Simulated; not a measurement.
Response to strain in Cs2AgBiBr6

The parent structure is Cs2AgBiBr6 (space group Fm-3m, No. 225; a = 11.4791 Å). Axes: x, y, z lie along the cube axes.

Strains are applied to the cell and any free atomic positions relax; under biaxial strain the out-of-plane vector relaxes too.

Calculations: PBE, no spin-orbit coupling.

```csv
"biaxial strain, plane normal [001], relaxed out of plane (%)",band gap (eV)
-3,1.12
-2.25,1.17
-1.5,1.23
-0.75,?
0,1.33
```

Task: Fit E_g = E₀ + Dε (ε in %) to the rows shown and predict the withheld row.

Result: Least squares on the printed values gives E₀ = 1.33 eV, D = 70.5 meV per % of strain (largest residual 0.00 eV); this predicts 1.28 eV, and the run gives 1.28 eV, in agreement.

With Bi present, leaving out spin-orbit coupling can change the band edges. No phonon test of stability was made.
